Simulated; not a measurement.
Functionals compared on NH2 on monolayer 1H MoS2, one in a 3x3 cell, started at the site 'top S', in the program (plane waves, PAW). The structure was relaxed with PBE; the other rows are single points on it, each with its references at the same level. Cutoff 420 eV (500 eV for r2SCAN). The points keep PBE's geometry, so the relaxation of a polaron and the settling of charge on one site are left out. All four functionals used the k-mesh 2x2x1 for the slab with NH2.

Host crystal: monolayer 1H MoS2, with a band gap (PBE, scalar-relativistic without spin-orbit coupling).

Slab: 30 atoms; k 2x2x1, smearing 0.01 eV, dipole-corrected; 1 atoms held, the rest relaxed; symmetry of the start imposed; spin-polarised, ending with about 1.0 μB a cell; orders that need a larger cell were not tried, no spin-orbit, no U, no dispersion correction. It is one chosen start, not shown to be the lowest state of the adsorbate. These notes are the PBE run's. RPBE: The program's check for a lower electronic state was not made. r2SCAN: The program's check for a lower electronic state was not made. HSE06: The program's check for a lower electronic state was not made. Adsorption energies are against NH3(g) − ½ H2(g). A negative adsorption energy means that the adsorbate is more stable on the surface than in its reference.

| functional | adsorption energy (eV) | magnetic moment of the cell (μB) |
|---|---|---|
| PBE | 2.54 | 1.00 |
| RPBE | 2.69 | 1.00 |
| r2SCAN | 2.55 | 1.00 |
| HSE06 | 2.79 | 1.00 |

The program is an electronic-structure code.
